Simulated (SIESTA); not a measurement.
Worked example: self-consistent single point of RuO2 (P4_2/mnm, 6 atoms in the cell) in SIESTA.

Method: SIESTA 5.4.2 with GGA PBE+U, numerical atomic orbitals DZP, PseudoDojo PBE standard norm-conserving potentials (rewritten from UPF to PSML).

```
RuO2
1.0
    4.43274     0.00000     0.00000
    0.00000     4.43274     0.00000
    0.00000     0.00000     3.07680
Ru O
2 4
Direct
  0.50000   0.50000   0.50000
  0.00000   0.00000   0.00000
  0.80544   0.19456   0.50000
  0.19456   0.80544   0.50000
  0.30544   0.30544   0.00000
  0.69456   0.69456   0.00000
```

Reference input (self-consistent single point, DFT, GGA PBE, numerical atomic orbitals DZP, PseudoDojo PBE standard norm-conserving potentials (rewritten from UPF to PSML)): XC.functional = GGA; XC.authors = PBE; potentials = PseudoDojo PBE standard; PAO.BasisSize = DZP; PAO.EnergyShift = 0.01 Ry; MeshCutoff = 350 Ry; kgrid.MonkhorstPack = 6 6 9; OccupationFunction = MP; OccupationMPOrder = 0; ElectronicTemperature = 1160.45 K; MaxSCFIterations = 150; SCF.Mixer.Method = Broyden. This run's input differs from it in these lines:

```diff
@@ -39,2 +39,11 @@
 ElectronicTemperature        1160.45 K
+DFTU.ProjectorGenerationMethod 2
+DFTU.CutoffNorm              0.9
+DFTU.FirstIteration          true
+%block DFTU.proj
+  Ru 1
+  n=4 2
+  7.00 0.00
+  0.00 0.00
+%endblock DFTU.proj
```

Output (repeated stretches shortened):

```
        iscf     Eharris(eV)        E_KS(eV)     FreeEng(eV)     dDmax    Ef(eV) dHmax(eV)
   scf:    1    -7206.375721    -7257.886605    -7257.918090  0.901721 -2.200373 16.613660
   scf:    2    -7280.580334    -7270.093525    -7270.111181  0.162306 -2.972564 11.508964
   scf:    3    -7278.046741    -7278.776154    -7278.784117  0.271815 -4.134620  1.648122
   scf:    4    -7274.682874    -7277.803226    -7277.810955  0.082218 -3.964366  4.666474
   scf:    5    -7278.146775    -7278.996810    -7279.002291  0.155054 -4.581640  1.277641
   scf:    6    -7279.233967    -7279.187390    -7279.193129  0.023771 -4.487857  0.189877
   [... lines left out ...]
hubbard_term: recalculating local occupations   61
hubbard_term: maximum change in local occup.    0.000298
   scf:   89    -7280.700509    -7280.700529    -7280.704475  0.001353 -4.650050  0.004603
hubbard_term: recalculating local occupations   62
hubbard_term: maximum change in local occup.    0.000169
   scf:   90    -7280.700044    -7280.700031    -7280.703967  0.000631 -4.649316  0.000754
hubbard_term: recalculating local occupations   63
hubbard_term: maximum change in local occup.    0.000113
   scf:   91    -7280.700150    -7280.700152    -7280.704090  0.000076 -4.649275  0.000447
SCF Convergence by DM+H criterion
max |DM_out - DM_in|         :     0.0000755302
max |H_out - H_in|      (eV) :     0.0004470329
DFT+U population converged by dTol_pop criteria:
max |pop(DFT+U)_i - pop(DFT+U)_j|:     0.0001126663
SCF cycle converged after 91 iterations

Using DM_out to compute the final energy and forces
hubbard_term: recalculating local occupations   64
hubbard_term: maximum change in local occup.    0.000113
hubbard_term: recalculating Hamiltonian and forces

siesta: E_KS(eV) =            -7280.6999

siesta: E_KS - E_eggbox =     -7280.6999

siesta: Atomic forces (eV/Ang):
     1   -0.000000    0.000000   -0.000000
     2   -0.000000   -0.000000   -0.000000
     3   -0.745344    0.745345    0.000000
     4    0.745344   -0.745345    0.000000
     5   -0.745344   -0.745345    0.000000
   [... lines left out ...]
siesta: FreeEng =     -7280.703835
siesta: Cell volume =         60.456797 Ang**3
siesta:         262.01364560        274.95819436  kBar
   [... lines left out ...]
   4  6.468   1.753   0.016   1.579   1.636   1.579  -0.050  -0.062  -0.050
   [... 5 lines left out ...]

mulliken: Qtot =       56.000

Mulliken Atomic Populations:
Atom #   charge [q] valence [e]  Species
     1     0.935979   15.064021  Ru
     2     0.935979   15.064021  Ru
     3    -0.467990    6.467990  O
     4    -0.467990    6.467990  O
     5    -0.467990    6.467990  O
     6    -0.467990    6.467990  O
 Total    -0.000000
```

The run converged in 91 iterations. Against the reference run the pressure goes from 21.47 to 26.20 GPa and the largest force goes from 0.043 to 1.054 eV/Å.

The starting cell comes from a database of computed structures (which also holds hypothetical and non-ambient phases and stackings), without a prior relaxation at this level. Its lattice was rescaled by a random factor within 2.5 % of one. Spin polarisation is off, so both runs are held non-magnetic. With a U this large on Ru 4d, PBE+U favours antiferromagnetic order in RuO2, so the changes in force and pressure belong to the non-magnetic state, not to the PBE+U ground state. The U value is a test value, and with U on an open shell several self-consistent states can exist. Values carry the incompleteness of an atom-centred basis. With a pressure of about 26 GPa the cell is away from its equilibrium volume at this level. Forces in this geometry exceed 1 eV/Å.

Cost on one core of a shared machine: roughly 7 min.
